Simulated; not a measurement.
## VO2: x(Cr) = 0.25, 12 atoms, Immm

Take VO2 in the rutile structure (space group P4_2/mnm, No. 136; a = 4.540 Å, c = 2.830 Å; ferromagnetic) as the base.

The other end (x = 1) is CrO2 in the rutile structure (space group P4_2/mnm, No. 136; ferromagnetic): 9.41 Å³/atom, gap zero.

One thing is altered: a fraction x = 0.25 of the V sites is given to Cr, ordered in a cell of 12 atoms (starting symmetry Immm) and fully relaxed.

Calculations: r2SCAN (PAW; 500 eV plane waves; no spin-orbit coupling). Settings: 9×9×9 k-points, 0.05 eV Fermi–Dirac smearing, for the changed cell.

```tsv
quantity	base	changed	shift
density	4.72 g/cm³	4.75 g/cm³	+0.03 g/cm³
band gap	zero	zero	–
magnetic state	ferromagnetic	ferromagnetic	–
largest site moment	0.89 μB	2.21 μB	+1.32 μB
mixing energy (to 0.01 eV only: unlike meshes or grids)	–	-0.03 eV/atom	–
deviation of the volume from the linear (Vegard-type) interpolation	–	+0.5 %	–
mean first-shell distances	–	V–O 1.905 Å (end compound 1.910 Å), Cr–O 1.940 Å (end compound 1.886 Å)	–
```

These are small ordered cells, not random alloys; other orderings at the same x differ. No phonon test of stability was made. No Hubbard U is applied and the magnetic state is the run's own (V3CrO8 ferromagnetic; CrO2 ferromagnetic); small cells can't hold the antiferromagnetic order that many such compounds have, so gaps and moments can be off.
